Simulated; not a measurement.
## BaTe: uniaxial strain ε_zz = −0.50 %

Take BaTe in the rock salt structure (space group Fm-3m, No. 225; a = 7.0644 Å) as the base. Axes: x, y, z lie along the cube axes.

Perturbation: the cell is compressed by 0.50 % along z with no lateral relaxation, atoms relaxed at fixed cell.

Method: plane-wave PAW DFT at the PBE level (unnamed code 420 eV), no SOC. Γ-centred 8×8×8 mesh, Fermi–Dirac width 0.05 eV.

Volume per atom: 43.85 Å³ (base 44.07 Å³)
Space group: I4/mmm (No. 139) (base Fm-3m (No. 225))
Shortest interatomic distance: 351.5 pm (base 353.2 pm)
Energy relative to the base (free energy F): +0.2 meV/atom
Band gap: 1.64 eV (base 1.66 eV)
Gap character: indirect, Γ → M
Smallest direct gap: 1.99 eV (base 2.01 eV)
Electron mass: 1.3 mₑ along k, 0.28 mₑ across (at X) (base 1.3 mₑ along k, 0.28 mₑ across (at X))
Valence-band top at Γ (three highest levels, from the VBM): 0.00, -0.01, -0.01 eV (base 0.00, 0.00, 0.00 eV)
Valley order (the lowest conduction-band minima on the path, energy above the VBM, named in the base's zone): X along [001] 1.64 eV; X along [100] 1.64 eV; Γ 2.88 eV (base X along ⟨100⟩ 1.66 eV; Γ 2.87 eV)
Stress (xx, yy, zz, yz, xz, xy; compression positive): (0.05, 0.05, 0.35, 0.00, 0.00, 0.00) GPa

With Te present, leaving out spin-orbit coupling can change the band edges. Effective masses come from finite differences of ±0.01 Å⁻¹. Along k means along the line from Γ to the band edge. No phonon test of stability was made. Labels are those of the standard path for the cell's own space group.
